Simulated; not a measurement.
Start from BaTiO3 (space group P4mm, No. 99; a = 3.985 Å, c = 4.204 Å). Axes: x, y, z lie along a, b, c of the conventional cell.

(Cell as relaxed with PBE.)

Levels (PAW, earlier PAW set): PBE (420 eV, no SOC); PBEsol (420 eV, no spin-orbit coupling).

Each level relaxes its own structure.

```tsv
base	PBE	PBEsol
volume per atom	13.35 Å³	12.66 Å³
lattice parameter a	3.985 Å	3.955 Å
band gap	1.85 eV	1.85 eV
```

Now apply this change: strain tensor (xx, yy, zz, yz, xz, xy) = (+0.23, −0.63, +1.02, +1.33, +0.32, −1.00) %, atoms relaxed at fixed cell.

| quantity | PBE | PBEsol |
|---|---|---|
| largest internal atomic displacement | 0.073 Å | ? |
| energy relative to the base (free energy F) | +3.7 meV/atom | ? |
| shift of the gap caused by the change | +0.27 eV | ? |

Question: Given the PBE results, estimate those of PBEsol.

Answer: 
- largest internal atomic displacement, PBEsol: 0.058 Å
- energy relative to the base (free energy F), PBEsol: +5.2 meV/atom
- shift of the gap caused by the change, PBEsol: +0.16 eV

PBE's largest internal atomic displacement lies 0.0143 Å above PBEsol's; PBE's energy relative to the base lies 1.5 meV/atom below PBEsol's; PBE's shift of the gap caused by the change lies 0.11 eV above PBEsol's. Neither level is exact; PBEsol is the comparison here, not a measurement.

Whether these cells are dynamically stable was not tested. The final runs are not spin-polarised.
